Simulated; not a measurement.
A 49-atom cell of C on the S site + 1 H in monolayer 1H MoS2, charge 0, off equilibrium (a step of a relaxation). Computed with PBE, PAW (plane waves to 420 eV). 3×3×1 Γ-centred k-points, spin-polarised from a moment of 1 μB. The relaxation began from host sites, with small random moves. Other starts of this defect can end lower.

```
49
Lattice="12.739 0.000 0.000 -6.369 11.032 0.000 0.000 0.000 20.000" Properties=species:S:1:pos:R:3 pbc="T T T"
Mo     0.066     1.785    10.068
C      1.580     0.916    11.187
S      1.590     0.911     8.448
Mo    -1.595     4.603    10.003
S      0.002     3.681    11.577
S      0.031     3.688     8.417
Mo    -3.185     7.355    10.002
S     -1.589     6.436    11.562
S     -1.588     6.439     8.440
Mo    -4.779    10.177    10.064
S     -3.189     9.185    11.591
S     -3.198     9.209     8.464
Mo     3.135     1.813    10.056
S      4.787     0.925    11.582
S      4.758     0.921     8.460
Mo     1.604     4.590    10.027
S      3.190     3.662    11.599
S      3.181     3.661     8.462
Mo     0.005     7.353    10.003
S      1.598     6.435    11.573
S      1.597     6.423     8.448
Mo    -1.597    10.113    10.022
S      0.002     9.190    11.568
S     -0.008     9.197     8.447
Mo     6.370     1.840     9.999
S      7.965     0.919    11.561
S      7.957     0.914     8.438
Mo     4.772     4.595    10.008
S      6.372     3.678    11.566
S      6.361     3.679     8.441
Mo     3.187     7.355    10.004
S      4.779     6.437    11.569
S      4.775     6.436     8.440
Mo     1.595    10.110    10.003
S      3.191     9.196    11.566
S      3.191     9.195     8.442
Mo     9.547     1.839    10.000
S     11.142     0.904    11.575
S     11.142     0.891     8.400
Mo     7.955     4.602    10.002
S      9.552     3.681    11.564
S      9.530     3.694     8.433
Mo     6.367     7.357     9.999
S      7.958     6.440    11.565
S      7.961     6.438     8.438
Mo     4.782    10.116    10.005
S      6.363     9.208    11.568
S      6.388     9.206     8.455
H     -1.214     2.533     8.818
```

Task: Which atoms (counted from 1) feel the largest forces, and how much energy is released by the end of this relaxation?

Result: 
| atom | Fx | Fy | Fz | size (eV/Å) |
|---|---|---|---|---|
| C2 | 0.14 | 0.02 | -1.19 | 1.20 |
| S3 | 0.14 | 0.02 | -0.46 | 0.48 |
| Mo1 | 0.35 | 0.03 | 0.02 | 0.35 |
| S47 | -0.02 | -0.06 | 0.29 | 0.30 |
| S5 | 0.06 | -0.12 | 0.24 | 0.27 |
| S38 | 0.03 | 0.05 | 0.25 | 0.25 |
Relaxation lowers the energy by 0.91 eV.
